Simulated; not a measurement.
**Monolayer 1H WSe2 under +4 % biaxial strain**

The numbers are results of PBE (plane waves to 420 eV, PAW), not measurements.

Set-up: 3 atoms; mesh 12x12x1; 0.025 eV smearing; dipole correction on; all atoms relaxed; held to the start's symmetry, so lower structures may exist; no spin, no spin-orbit, no U.

The gap of the slab on its k-mesh is 1.02 eV and the highest filled level below the top vacuum level is 5.18 eV. The energy released by relaxation comes out as 0.034 eV and the cost is about 40 core-seconds (a rough figure).
